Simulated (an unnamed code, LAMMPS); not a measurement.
Crystalline Si, 1000 atoms, one frame of classical dynamics at 1200 K, cell scaled from the potential's lattice parameter to the PBE one and held. Cell 27.35 × 27.35 × 27.35 Å, Si1000, 1000 atoms. Prepared with modified Tersoff potential of Kumagai et al. (Si.tersoff.mod) (LAMMPS): 30 ps at 1200 K at fixed volume, last frame. The 60 atoms nearest one atom, with forces from PBE, support functions at accuracy medium on the grid of 420 eV run with the unnamed code on the whole cell:

| x (Å) | y | z | Fx (eV/Å) | Fy | Fz |
|---|---|---|---|---|---|
| 0.000 | 0.000 | 0.000 | -1.08 | 1.62 | 0.87 |
| 1.339 | -1.229 | -1.184 | 1.71 | -1.67 | -0.77 |
| -1.080 | -1.553 | 1.380 | -1.26 | 1.33 | 0.82 |
| 1.416 | 1.508 | 1.205 | 0.58 | -0.38 | 1.11 |
| -1.435 | 1.357 | -1.389 | -0.31 | -0.22 | 0.55 |
| 0.016 | -2.621 | -2.507 | -0.35 | 0.76 | -0.55 |
| -2.400 | 0.009 | 2.862 | 0.15 | -2.00 | -0.56 |
| 2.667 | -0.031 | -2.658 | 0.55 | 0.90 | 0.38 |
| -2.755 | 2.604 | 0.150 | 0.84 | -0.20 | -0.09 |
| 2.654 | -0.018 | 2.728 | 0.75 | 0.91 | 0.00 |
| 2.762 | -2.637 | 0.178 | -0.34 | -0.62 | -1.02 |
| -2.886 | -2.576 | 0.250 | 0.65 | -1.36 | -0.11 |
| -0.052 | 2.817 | -2.691 | -0.62 | -0.08 | -0.37 |
| -2.926 | -0.092 | -2.586 | 1.46 | 1.59 | -1.91 |
| 0.140 | -2.808 | 2.909 | 0.63 | -0.80 | -0.94 |
| 0.297 | 2.712 | 3.021 | 0.07 | 0.08 | -2.08 |
| 2.917 | 2.916 | -0.121 | -0.74 | -0.48 | 0.15 |
| -0.993 | 3.851 | 1.304 | -1.12 | 1.33 | 0.45 |
| -1.377 | -3.870 | -1.180 | -1.50 | -0.44 | 0.00 |
| -1.233 | -1.173 | -3.982 | -1.37 | -1.23 | 0.41 |
| -3.925 | 1.061 | 1.577 | -0.50 | 1.38 | -0.62 |
| 1.258 | 1.432 | -3.949 | 1.29 | -0.41 | 0.54 |
| -1.226 | 1.486 | 4.130 | -0.10 | -0.58 | 0.86 |
| 4.102 | -1.345 | 1.467 | 0.47 | 0.45 | 0.22 |
| -4.222 | -1.321 | -1.246 | -0.61 | -0.96 | 0.56 |
| 1.446 | -1.350 | 4.200 | 0.04 | -0.52 | 0.41 |
| 4.249 | 1.393 | -1.434 | -1.09 | -1.37 | 1.69 |
| 1.327 | 4.249 | -1.517 | 0.59 | -0.41 | 1.32 |
| 1.554 | -4.260 | 1.405 | -1.82 | 1.03 | 0.40 |
| 0.141 | 0.080 | -5.349 | -1.78 | 0.31 | -1.31 |
| -0.205 | -5.411 | 0.094 | 0.77 | -0.15 | 1.37 |
| 0.056 | 0.041 | 5.517 | 0.79 | 0.57 | 0.41 |
| -5.521 | 0.019 | 0.171 | 0.76 | 0.35 | -0.38 |
| 0.007 | 5.620 | -0.164 | 0.61 | -1.29 | 1.67 |
| 5.618 | 0.033 | 0.245 | -0.74 | 0.33 | -0.50 |
| 1.246 | -3.990 | -3.872 | 1.53 | -0.93 | -0.67 |
| -3.982 | 3.891 | -1.395 | -0.60 | 1.34 | 0.42 |
| 4.125 | -1.336 | -3.888 | 0.00 | 0.04 | -1.52 |
| -3.856 | -1.436 | 4.123 | -0.32 | 1.20 | 0.55 |
| 4.194 | -4.028 | -1.142 | 0.62 | 0.77 | 0.52 |
| -1.355 | -4.103 | 4.177 | -0.08 | -0.40 | -0.23 |
| 4.251 | 4.042 | 1.517 | -0.49 | 0.06 | -1.14 |
| 4.276 | 1.221 | 4.159 | -1.68 | 0.53 | -0.16 |
| -4.148 | 1.356 | -4.250 | 2.00 | 0.58 | 1.44 |
| -1.166 | 4.069 | -4.386 | -0.69 | 1.37 | 2.22 |
| -4.168 | -4.188 | 1.678 | 0.93 | -0.05 | -1.12 |
| 1.545 | 3.970 | 4.480 | 1.26 | 0.12 | -1.40 |
| -5.008 | 2.550 | 3.091 | -1.77 | 1.05 | -0.95 |
| -2.319 | 5.331 | 2.832 | -0.15 | 0.60 | -0.49 |
| 2.710 | 2.569 | -5.305 | 0.39 | 1.64 | -0.44 |
| -2.682 | -5.327 | -2.659 | 0.71 | 1.29 | -0.89 |
| 2.849 | -5.404 | -2.344 | -0.84 | -0.29 | -1.87 |
| 2.744 | 5.268 | 2.788 | -0.22 | 1.21 | 1.21 |
| 2.585 | -2.690 | -5.430 | 1.11 | 0.10 | 1.12 |
| -5.462 | -2.542 | 2.687 | 0.60 | -0.88 | 1.16 |
| -2.551 | -2.634 | -5.484 | -0.03 | -1.05 | 0.21 |
| 5.414 | 2.710 | -2.780 | 2.25 | -0.26 | 0.01 |
| 5.403 | -2.818 | 2.711 | 1.10 | -0.01 | 0.77 |
| -2.538 | 2.888 | 5.451 | 0.17 | -0.43 | 1.36 |
| 5.546 | -2.696 | -2.588 | -0.58 | 0.67 | 1.17 |
